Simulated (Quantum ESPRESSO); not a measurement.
Worked example: self-consistent single point of NbSi2 (P6_222, 9 atoms in the cell) in Quantum ESPRESSO

Method: PBE, GBRV 1.5 ultrasoft (PBE) pseudopotentials (plane waves; Quantum ESPRESSO).

Input as run:

```fortran
&control
   calculation = 'scf'
   prefix = 'run'
   outdir = './tmp/'
   pseudo_dir = './'
   verbosity = 'high'
   tprnfor = .true.
   tstress = .true.
/
&system
   ibrav = 4
   A = 4.7076829590
   C = 6.4513400000
   nat = 9
   ntyp = 2
   ecutwfc = 40
   ecutrho = 320
   occupations = 'smearing'
   smearing = 'cold'
   degauss = 0.0073499
/
&electrons
   conv_thr = 1.0d-10
   mixing_beta = 0.5
/
ATOMIC_SPECIES
Nb    92.9064  nb_pbe_v1.uspp.F.UPF
Si    28.0850  si_pbe_v1.uspp.F.UPF
ATOMIC_POSITIONS angstrom
Nb   -1.1769207398    2.0384865177    1.0752233333
Nb    2.3538414795    0.0000000000    3.2256700000
Nb    1.1769207398    2.0384865177    5.3761166667
Si    2.3538414795    2.7873856946    3.2256700000
Si   -1.2370260819    3.4321793651    5.3761166667
Si    1.1168153976    0.6447936704    1.0752233333
Si    0.0000000000    1.2895873409    3.2256700000
Si    3.5908675615    0.6447936704    5.3761166667
Si    1.2370260819    3.4321793651    1.0752233333
K_POINTS automatic
6 6 3  0 0 0
```

Output (repeated stretches shortened):

```
     G-vector sticks info
     --------------------
     sticks:   dense  smooth     PW     G-vecs:    dense   smooth      PW
     Sum        1759     859    253                80703    28519    4503

     bravais-lattice index     =            4
     lattice parameter (alat)  =       8.8962  a.u.
     unit-cell volume          =     835.5868 (a.u.)^3
     number of atoms/cell      =            9
     number of atomic types    =            2
     number of electrons       =        63.00
     number of Kohn-Sham states=           38
     kinetic-energy cutoff     =      40.0000  Ry
     charge density cutoff     =     320.0000  Ry
     scf convergence threshold =      1.0E-10
     mixing beta               =       0.5000
     number of iterations used =            8  plain     mixing
     Exchange-correlation= SLA  PW   PBE  PBE
                           (   1   4   3   4   0   0   0)

     crystal axes: (cart. coord. in units of alat)
               a(1) = (   1.000000   0.000000   0.000000 )
               a(2) = (  -0.500000   0.866025   0.000000 )
               a(3) = (   0.000000   0.000000   1.370385 )

     reciprocal axes: (cart. coord. in units 2 pi/alat)
               b(1) = (  1.000000  0.577350 -0.000000 )
               b(2) = (  0.000000  1.154701  0.000000 )
               b(3) = (  0.000000 -0.000000  0.729722 )

     ./nb_pbe_v1.uspp.F.UPF
     Pseudo is Ultrasoft + core correction, Zval = 13.0
     Using radial grid of  887 points,  6 beta functions with:
     Q(r) pseudized with  6 coefficients,  rinner =    1.000   1.000   1.000
                                                       1.000   1.000

     ./si_pbe_v1.uspp.F.UPF
     Pseudo is Ultrasoft + core correction, Zval =  4.0
     Using radial grid of  899 points,  6 beta functions with:
     Q(r) pseudized with  8 coefficients,  rinner =    0.900   0.900   0.900
                                                       0.900   0.900

   [... lines left out ...]
         2        Nb     tau(   2) = (  0.5000000  0.0000000  0.5000000  )
         3        Nb     tau(   3) = (  0.5000000  0.5000000  0.8333333  )
         4        Si     tau(   4) = (  0.8418450  0.6836900  0.5000000  )
         5        Si     tau(   5) = (  0.1581550  0.8418450  0.8333333  )
         6        Si     tau(   6) = (  0.3163100  0.1581550  0.1666667  )
         7        Si     tau(   7) = (  0.1581550  0.3163100  0.5000000  )
         8        Si     tau(   8) = (  0.8418450  0.1581550  0.8333333  )
         9        Si     tau(   9) = (  0.6836900  0.8418450  0.1666667  )

     number of k points=    14  Marzari-Vanderbilt smearing, width (Ry)=  0.0073
                       cart. coord. in units 2pi/alat
        k(    1) = (   0.0000000   0.0000000   0.0000000), wk =   0.0185185
        k(    2) = (   0.0000000   0.0000000   0.2432406), wk =   0.0370370
        k(    3) = (   0.0000000   0.1924501   0.0000000), wk =   0.1111111
   [... 11 lines left out ...]

     Dense  grid:    80703 G-vectors     FFT dimensions: (  54,  54,  72)

     Smooth grid:    28519 G-vectors     FFT dimensions: (  36,  36,  54)

     Initial potential from superposition of free atoms

     starting charge      62.9878, renormalised to      63.0000
     Self-consistent Calculation

     iteration #  1     ecut=    40.00 Ry     beta= 0.50
     Davidson diagonalization with overlap

---- Real-time Memory Report at c_bands before calling an iterative solver
           301 MiB given to the printing process from OS
            86 MiB allocation reported by mallinfo(arena+hblkhd)
------------------
     ethr =  1.00E-02,  avg # of iterations =  3.1

     Threshold (ethr) on eigenvalues was too large:
     Diagonalizing with lowered threshold

     Davidson diagonalization with overlap

---- Real-time Memory Report at c_bands before calling an iterative solver
           349 MiB given to the printing process from OS
           110 MiB allocation reported by mallinfo(arena+hblkhd)
------------------
     ethr =  8.22E-04,  avg # of iterations =  2.4

     total energy              =    -411.53335619 Ry
     estimated scf accuracy    <       0.56851367 Ry

     iteration #  2     ecut=    40.00 Ry     beta= 0.50
     Davidson diagonalization with overlap

   [... lines left out ...]
------------------
     ethr =  3.93E-04,  avg # of iterations =  2.4

     total energy              =    -411.71217652 Ry
     estimated scf accuracy    <       0.01065494 Ry

   [... 8 blocks of this kind left out ...]

     iteration # 12     ecut=    40.00 Ry     beta= 0.50
     Davidson diagonalization with overlap

---- Real-time Memory Report at c_bands before calling an iterative solver
           364 MiB given to the printing process from OS
           122 MiB allocation reported by mallinfo(arena+hblkhd)
------------------
     ethr =  2.37E-11,  avg # of iterations =  3.4

     total energy              =    -411.71535518 Ry
     estimated scf accuracy    <          2.3E-09 Ry

     iteration # 13     ecut=    40.00 Ry     beta= 0.50
     Davidson diagonalization with overlap

---- Real-time Memory Report at c_bands before calling an iterative solver
           364 MiB given to the printing process from OS
           122 MiB allocation reported by mallinfo(arena+hblkhd)
------------------
     ethr =  3.69E-12,  avg # of iterations =  3.3
     End of self-consistent calculation

          k = 0.0000 0.0000 0.0000 (  3523 PWs)   bands (ev):

   -38.9013 -38.8525 -38.8525 -15.2116 -15.2116 -15.1996 -15.1371 -15.1371
   -14.9943 -14.9716 -14.9539 -14.9539   2.4065   5.6513   5.6513   9.0027
     9.8022   9.8022   9.9236   9.9236  10.9084  11.7794  11.7794  12.2576
    13.2465  13.2465  13.2600  13.2600  13.3446  13.5277  13.5277  14.5873
    16.3882  18.9918  19.1313  19.1313  19.1924  19.2734

     occupation numbers
     1.0000   1.0000   1.0000   1.0000   1.0000   1.0000   1.0000   1.0000
     1.0000   1.0000   1.0000   1.0000   1.0000   1.0000   1.0000   1.0000
     1.0000   1.0000   1.0000   1.0000   1.0000   1.0000   1.0000   1.0000
     1.0000   1.0000   1.0000   1.0000   1.0000   1.0000   1.0000   1.0000
     0.0000   0.0000   0.0000   0.0000   0.0000   0.0000

          k = 0.0000 0.0000 0.2432 (  3534 PWs)   bands (ev):

   -38.8936 -38.8743 -38.8383 -15.2713 -15.1749 -15.1533 -15.1334 -15.1112
   -15.0132 -15.0054 -15.0038 -14.9052   2.8393   4.0285   7.2535   9.3116
     9.3530   9.7195   9.7915  10.5031  10.8608  11.0810  11.1767  11.4106
    12.8282  13.0870  13.3479  13.3878  13.8877  13.9485  14.4010  15.3755
    17.0422  18.5875  18.8479  18.9920  19.1963  19.2728

     occupation numbers
     1.0000   1.0000   1.0000   1.0000   1.0000   1.0000   1.0000   1.0000
     1.0000   1.0000   1.0000   1.0000   1.0000   1.0000   1.0000   1.0000
     1.0000   1.0000   1.0000   1.0000   1.0000   1.0000   1.0000   1.0000
     1.0000   1.0000   1.0000   1.0000   1.0000   1.0000   1.0000   1.0235
     0.0000   0.0000   0.0000   0.0000   0.0000   0.0000

   [... 12 blocks of this kind left out ...]

     the Fermi energy is    15.5986 ev

!    total energy              =    -411.71535518 Ry
     estimated scf accuracy    <          4.9E-11 Ry
     smearing contrib. (-TS)   =      -0.00107580 Ry
     internal energy E=F+TS    =    -411.71427939 Ry

     The total energy is F=E-TS. E is the sum of the following terms:
     one-electron contribution =     -62.98014566 Ry
     hartree contribution      =      67.51603412 Ry
     xc contribution           =     -82.46106347 Ry
     ewald contribution        =    -333.78910438 Ry

     convergence has been achieved in  13 iterations

     Forces acting on atoms (cartesian axes, Ry/au):

     atom    1 type  1   force =     0.00000000   -0.00000000   -0.00000000
     atom    2 type  1   force =     0.00000000    0.00000000    0.00000000
     atom    3 type  1   force =     0.00000000    0.00000000   -0.00000000
     atom    4 type  2   force =     0.00000000   -0.00513326   -0.00000000
     atom    5 type  2   force =     0.00444553   -0.00256663   -0.00000000
     atom    6 type  2   force =     0.00444553    0.00256663   -0.00000000
     atom    7 type  2   force =     0.00000000    0.00513326    0.00000000
     atom    8 type  2   force =    -0.00444553    0.00256663    0.00000000
     atom    9 type  2   force =    -0.00444553   -0.00256663    0.00000000

     Total force =     0.012574     Total SCF correction =     0.000002

          total   stress  (Ry/bohr**3)                   (kbar)     P=      139.38
   0.00087582   0.00000000   0.00000000          128.84        0.00        0.00
   0.00000000   0.00087582   0.00000000            0.00      128.84        0.00
   0.00000000  -0.00000000   0.00109086            0.00       -0.00      160.47

   JOB DONE.
```

The run converged in 13 iterations.

The starting cell comes from a database of computed structures (which also holds hypothetical and non-ambient phases and stackings), without a prior relaxation at this level. Its lattice was rescaled by a random factor within 2.5 % of one. Spin polarisation is off. With a pressure of about 14 GPa the cell is away from its equilibrium volume at this level.

Cost on one core of a shared machine: roughly 50 s.
